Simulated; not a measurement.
Given:

End structure of a Au slab with (111) faces (9 atoms a cell, 9 planes), at the in-plane lattice given:

```
CELL_PARAMETERS angstrom
      2.88500     0.00000     0.00000
      1.44250     2.49848     0.00000
      0.00000     0.00000    36.00000
ATOMIC_POSITIONS crystal
  Au 0.33333 0.33333 0.20952
  Au 0.66667 0.66667 0.27927
  Au 0.00000 0.00000 0.34749
  Au 0.33333 0.33333 0.41556
  Au 0.66667 0.66667 0.48395
  Au 0.00000 0.00000 0.55234
  Au 0.33333 0.33333 0.62042
  Au 0.66667 0.66667 0.68864
  Au 0.00000 0.00000 0.75839
```

Set-up: 9 atoms; mesh 12x12x1; 0.1 eV smearing; dipole correction on; single point; on the structure that PBE left under its start's symmetry; no spin, no spin-orbit, no U.

Task: Give the work function of the top face at the level r2SCAN, at the PBE geometry.

Result: 5.25 eV
